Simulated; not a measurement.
Here is the system:

End structure of the (000-1) surface of wurtzite CdSe (in the relaxation like top atoms buckled by 1.2 Å), Se-terminated, F on every top atom (bottom of the slab: 2 H on 4 bottom sites):

```
CELL_PARAMETERS angstrom
      8.76567     0.00000     0.00000
     -4.38283     7.59129     0.00000
      0.00000     0.00000    31.50000
ATOMIC_POSITIONS crystal
  Cd 0.34705 0.15295 0.30199
  Cd 0.83086 0.16914 0.33811
  Cd 0.33086 0.66914 0.33811
  Cd 0.84705 0.65295 0.30199
  Se 0.17576 0.32424 0.34421
  Se 0.66099 0.33901 0.34463
  Se 0.16099 0.83901 0.34463
  Se 0.67576 0.82424 0.34421
  Cd 0.16667 0.33333 0.42974
  Cd 0.66667 0.33333 0.42974
  Cd 0.16667 0.83333 0.42974
  Cd 0.66667 0.83333 0.42974
  Se 0.33333 0.16667 0.45796
  Se 0.83333 0.16667 0.45796
  Se 0.33333 0.66667 0.45796
  Se 0.83333 0.66667 0.45796
  Cd 0.34314 0.15686 0.54374
  Cd 0.83242 0.16758 0.54250
  Cd 0.33242 0.66758 0.54250
  Cd 0.84314 0.65686 0.54374
  Se 0.16972 0.33028 0.56774
  Se 0.67021 0.32979 0.57813
  Se 0.17021 0.82979 0.57813
  Se 0.66972 0.83028 0.56774
  Cd 0.11350 0.38650 0.64765
  Cd 0.57786 0.42214 0.66296
  Cd 0.07786 0.92214 0.66296
  Cd 0.61350 0.88650 0.64765
  Se 0.25376 0.24624 0.69939
  Se 0.76240 0.23760 0.66556
  Se 0.26240 0.73760 0.66556
  Se 0.75376 0.74624 0.69939
  H  0.33301 0.16699 0.24825
  H  0.83301 0.66699 0.24825
  F  0.22421 0.27579 0.75645
  F  0.80635 0.19365 0.71985
  F  0.30635 0.69365 0.71985
  F  0.72421 0.77579 0.75645
```

Model: 38-atom slab, 15.2 Å thick at the start with caps and adatoms, 3x3x1 mesh, Fermi-Dirac 0.025 eV, dipole correction, 8 atoms held, the rest relaxed; held to the start's symmetry, so lower structures may exist; no spin, no spin-orbit, no U. It is one candidate, not shown to be the stable structure of the face.

**Question.** What is the computed highest filled level below the top vacuum level (PBE)?

**Answer.** 6.49 eV

**Question.** What gap of the slab on its k-mesh does PBE give?

**Answer.** 0.25 eV
